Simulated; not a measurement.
Consider this model of silicon, Ga interstitial. The frame is taken from a snapshot of dynamics held at 850 K (mean kinetic temperature of the stretch 867 K), run with the CHGNet potential and a short-range wall. The name is that of the starting crystal, which the dynamics can distort; the cell is held at a set size, which can lie a per cent or two off the relaxed lattice, and any defect was built in by hand and is neutral. The stretch lasted under a few ps.

```
CELL_PARAMETERS angstrom
     10.84504     0.00000     0.00000
      0.00000    10.84504     0.00000
      0.00000     0.00000    10.84504
ATOMIC_POSITIONS crystal
  Si 0.98467 0.97542 0.23418
  Si 0.12740 0.36180 0.14251
  Si 0.01196 0.25336 0.00226
  Si 0.10898 0.12486 0.33998
  Si 0.23844 0.99812 0.98692
  Si 0.37958 0.36769 0.37665
  Si 0.26655 0.23534 0.26534
  Si 0.38338 0.10585 0.13964
  Si 0.94943 0.01843 0.72954
  Si 0.10195 0.36616 0.61873
  Si 0.00679 0.23363 0.49157
  Si 0.09704 0.11381 0.86461
  Si 0.28286 0.05448 0.41614
  Si 0.37841 0.39214 0.87093
  Si 0.23875 0.24198 0.75113
  Si 0.36324 0.13473 0.61809
  Si 0.02008 0.52352 0.23450
  Si 0.12358 0.87177 0.10928
  Si 0.98538 0.74422 0.99808
  Si 0.16173 0.64413 0.38351
  Si 0.23877 0.47809 0.00937
  Si 0.40634 0.86627 0.37473
  Si 0.28070 0.76128 0.22852
  Si 0.39762 0.61374 0.11075
  Si 0.98129 0.51052 0.75310
  Si 0.10510 0.89009 0.63703
  Si 0.03148 0.74042 0.50291
  Si 0.10520 0.59768 0.89641
  Si 0.22289 0.48043 0.49921
  Si 0.36372 0.85794 0.86028
  Si 0.21988 0.73068 0.75716
  Si 0.34641 0.61948 0.61162
  Si 0.56294 0.97546 0.30386
  Si 0.60391 0.33888 0.10890
  Si 0.46571 0.25124 0.98450
  Si 0.63845 0.13478 0.41416
  Si 0.72080 0.98043 0.00439
  Si 0.91402 0.38191 0.37148
  Si 0.76248 0.24897 0.26599
  Si 0.85909 0.12129 0.14019
  Si 0.48534 0.00823 0.74972
  Si 0.63292 0.39634 0.61422
  Si 0.50042 0.25201 0.52414
  Si 0.62133 0.13694 0.87962
  Si 0.73746 0.95550 0.48125
  Si 0.86728 0.36089 0.85428
  Si 0.72178 0.22468 0.72214
  Si 0.84164 0.12357 0.58981
  Si 0.50426 0.48686 0.23321
  Si 0.63767 0.85237 0.14647
  Si 0.49764 0.72928 0.98667
  Si 0.63141 0.58442 0.36626
  Si 0.72235 0.46765 0.99769
  Si 0.90274 0.85655 0.36804
  Si 0.74970 0.73007 0.27662
  Si 0.84944 0.58964 0.11976
  Si 0.49876 0.51155 0.73870
  Si 0.60705 0.86833 0.63032
  Si 0.51095 0.72475 0.50193
  Si 0.63035 0.61065 0.86258
  Si 0.76952 0.51149 0.49904
  Si 0.85130 0.88063 0.87746
  Si 0.73398 0.75205 0.75090
  Si 0.87803 0.66417 0.63289
  Ga 0.32708 0.90243 0.56393
```

The numbers are results of PBE, scalar-relativistic without spin-orbit coupling (plane waves to 420 eV, PAW), not measurements. Sampling: a 2×2×2 Γ-centred mesh; Fermi-Dirac width 0.02 eV; collinear spin, started from a total moment of 1 μB (the moments died out).

Problem. What static pressure (without the ions' kinetic part) does the frame have on this sampling and cutoff?

Solution. 3.38 GPa

Problem. List the forces that the calculation returns.

Solution. 
| atom | Fx | Fy | Fz |
|---|---|---|---|
| Si1 | 1.38 | 2.24 | -1.40 |
| Si2 | 0.62 | -0.09 | 0.31 |
| Si3 | -2.20 | -0.61 | -0.15 |
| Si4 | -2.02 | -0.83 | 0.46 |
| Si5 | 0.94 | 0.19 | -0.07 |
| Si6 | 0.27 | 0.88 | 0.94 |
| Si7 | -0.22 | 0.42 | -1.87 |
| Si8 | 0.00 | -0.59 | -1.13 |
| Si9 | 1.46 | -1.31 | 1.68 |
| Si10 | 0.11 | 0.11 | 2.37 |
| Si11 | -1.13 | -0.55 | -0.27 |
| Si12 | 0.89 | 0.26 | -0.06 |
| Si13 | 1.17 | 0.23 | 0.16 |
| Si14 | -1.68 | -0.19 | -1.56 |
| Si15 | -0.54 | 1.20 | 0.31 |
| Si16 | -0.66 | -0.94 | 0.27 |
| Si17 | -0.09 | -0.46 | 1.06 |
| Si18 | 0.06 | -0.92 | 0.48 |
| Si19 | -0.93 | -0.45 | 0.36 |
| Si20 | 0.12 | -1.12 | -2.71 |
| Si21 | 1.35 | 1.02 | 0.02 |
| Si22 | -0.43 | -0.68 | -1.67 |
| Si23 | -0.46 | -0.34 | 0.51 |
| Si24 | -3.29 | -0.88 | 0.92 |
| Si25 | -0.15 | -0.97 | -1.25 |
| Si26 | 0.80 | -0.63 | 0.34 |
| Si27 | -1.75 | 1.92 | 0.76 |
| Si28 | 0.70 | 1.19 | -0.47 |
| Si29 | 2.31 | 0.07 | -1.07 |
| Si30 | 0.02 | 0.47 | 0.85 |
| Si31 | -0.05 | 0.37 | -0.13 |
| Si32 | 0.68 | 0.03 | 0.78 |
| Si33 | -0.36 | 1.31 | -1.72 |
| Si34 | 1.11 | 0.32 | 2.19 |
| Si35 | 0.61 | -2.59 | 1.03 |
| Si36 | 0.39 | 0.70 | -1.34 |
| Si37 | 0.83 | 2.31 | 0.53 |
| Si38 | -1.53 | 0.83 | -0.25 |
| Si39 | -1.30 | 1.19 | 0.59 |
| Si40 | 0.73 | -1.04 | -2.64 |
| Si41 | 0.13 | -0.65 | 0.10 |
| Si42 | -0.47 | -0.97 | 0.92 |
| Si43 | 0.56 | 1.60 | -1.34 |
| Si44 | -1.42 | -1.44 | 0.66 |
| Si45 | 0.95 | 0.05 | 0.42 |
| Si46 | -0.75 | -0.66 | 1.07 |
| Si47 | 0.90 | 2.59 | 0.87 |
| Si48 | 0.44 | -0.48 | -1.32 |
| Si49 | -0.20 | -1.53 | 0.64 |
| Si50 | -1.22 | -0.50 | -0.84 |
| Si51 | 1.66 | 2.46 | -0.94 |
| Si52 | -0.70 | 1.42 | 0.83 |
| Si53 | 1.52 | 0.11 | -1.46 |
| Si54 | -1.73 | -1.83 | 2.17 |
| Si55 | 1.43 | -0.49 | -1.70 |
| Si56 | 0.76 | 2.01 | 0.40 |
| Si57 | -1.12 | -0.31 | -0.84 |
| Si58 | -0.14 | 0.31 | -0.14 |
| Si59 | -0.78 | -0.92 | -0.33 |
| Si60 | -0.18 | 0.17 | 1.41 |
| Si61 | 1.73 | -0.74 | 0.38 |
| Si62 | 1.10 | -0.44 | -0.68 |
| Si63 | 0.44 | 0.90 | 0.66 |
| Si64 | 0.47 | -2.18 | -1.20 |
| Ga65 | -1.13 | -0.59 | 3.09 |
(forces in eV/Å)
